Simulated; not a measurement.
**Several settings converged on a (001) slab of TaC (cut from a parent of space group no. 225; 8 atoms in the cell)**

```
CELL_PARAMETERS angstrom
      3.13793     0.00000     0.00000
     -3.13793     3.13793     0.00000
      0.00000     0.00000    20.65660
ATOMIC_POSITIONS crystal
  C  0.00000 0.50000 0.44629
  C  0.00000 0.00000 0.33887
  C  0.00000 0.50000 0.66112
  C  0.00000 0.00000 0.55371
  Ta 0.00000 0.00000 0.44629
  Ta 0.00000 0.50000 0.33887
  Ta 0.00000 0.00000 0.66112
  Ta 0.00000 0.50000 0.55371
```

Base method: PBEsol, default PAW files made with PBE (plane waves).

Base settings: basis.ecutwfc = 420 eV; kpoints.mp_grid.grid = 13 13 1; hamiltonian.xc = pbesol; hamiltonian.pseudopotentials = {kind: paw} (the program's default PAW files); scf.occupations.method = gaussian; scf.occupations.width = 0.1 eV.

The count of work is k-points × plane waves × bands × iterations; it is no time. 

**The vacuum**

The mesh stays at the base's, so the ladder's end is converged at best in this setting alone.

Only quantities that move along the ladder and can be compared are tabulated.

| vacuum between outermost atoms (Å) | free energy less the last step's (meV/atom) | largest difference of a force vector from the last step's (eV/Å) | count of work / last |
|---|---|---|---|
| 3.0 | -107.29 | 1.998 | 0.26 |
| 4.0 | -16.21 | 0.791 | 0.29 |
| 5.0 | -4.89 | 0.465 | 0.32 |
| 6.0 | -1.39 | 0.196 | 0.35 |
| 7.0 | -0.66 | 0.082 | 0.37 |
| 8.0 | -0.37 | 0.037 | 0.40 |
| 10.0 | -0.09 | 0.007 | 0.46 |
| 12.0 | -0.01 | 0.001 | 0.51 |
| 14.0 | -0.01 | 0.000 | 0.57 |
| 17.0 | 0.00 | 0.000 | 0.65 |
| 20.0 | 0.00 | 0.001 | 0.73 |
| 25.0 | 0.00 | 0.000 | 0.86 |
| 30.0 | 0.00 | 0.000 | 1.0 |

Smallest vacuum between outermost atoms (Å) that holds the forces within 0.02 eV/Å of the last step, with all finer ones: 10.0; the step before is off by 0.037 eV/Å.

Smallest vacuum between outermost atoms (Å) that holds the free energy within 1 meV/atom of the last step, with all finer ones: 7.0, at 0.37 of the last step's count of work; the step before is off by 1.4 meV/atom.

**The depth of the slab**

On a (001) slab of TaC (cut from a parent of space group no. 225; 4 atoms in the cell), and deeper slabs.

Surface energy = (E_slab − N e_bulk)/2A, with e_bulk from the bulk crystal on its finest mesh (455 k-points); errors per atom of slab and bulk, whose meshes differ, grow with N.

The mesh stays at the base's, so the ladder's end is converged at best in this setting alone.

Only quantities that move along the ladder and can be compared are tabulated.

| atoms | unrelaxed surface energy (J/m²) | count of work / last |
|---|---|---|
| 4 | 2.221 | 0.042 |
| 8 | 2.298 | 0.12 |
| 12 | 2.223 | 0.25 |
| 16 | 2.214 | 0.35 |
| 20 | 2.239 | 0.57 |
| 28 | 2.202 | 1.0 |

Smallest size that holds the unrelaxed surface energy within 0.05 J/m²: not settled: the last two steps still differ by 0.037 J/m², over half the tolerance, so the ladder does not show it.

On the base run: the starting cell has typed, rounded lattice constants, without a prior relaxation at this level. The slab is cut from that crystal, and its faces are unrelaxed. Its lattice was rescaled by up to half a per cent. Spin polarisation is off. In the base run, forces exceed 1 eV/Å.

Left out of this page: 1 run of the series outside the window shown, repeating another row's setting, or not comparable.

Keys are those of the program.
